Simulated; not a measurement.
Input:

```yaml
crystal:
  lattice:
    - [0.00000, 3.09565, 2.93374]
    - [3.09565, 0.00000, 2.93374]
    - [3.09565, 3.09565, 0.00000]
  atoms:
    - { symbol: S, position: [0.00000, 0.00000, 0.00000] }
    - { symbol: Ag, position: [0.25000, 0.25000, 0.25000] }
    - { symbol: Ag, position: [0.75000, 0.75000, 0.75000] }
```

No spin polarisation.

The values are results of DFT with r2SCAN, PAW potentials and a 500 eV plane-wave cutoff, without spin-orbit coupling, not measurements. k-mesh 9×9×9 (Γ-centred); smearing 0.05 eV (Fermi–Dirac).

Question: Predict the space group and pressure.

Answer: 
- Space group: I4/mmm (No. 139)
- Pressure (mean of the normal stresses, compression positive): 4.5 GPa

The cells carry an imposed strain or load. No phonon test of stability was made. The cell was made from Ag2S in the anti-fluorite structure (space group Fm-3m, No. 225; a model cell, its experimental status unchecked) by this change: uniaxial strain ε_zz = −5.23 %. This is not the structure that Ag2S has at room temperature and ambient pressure.
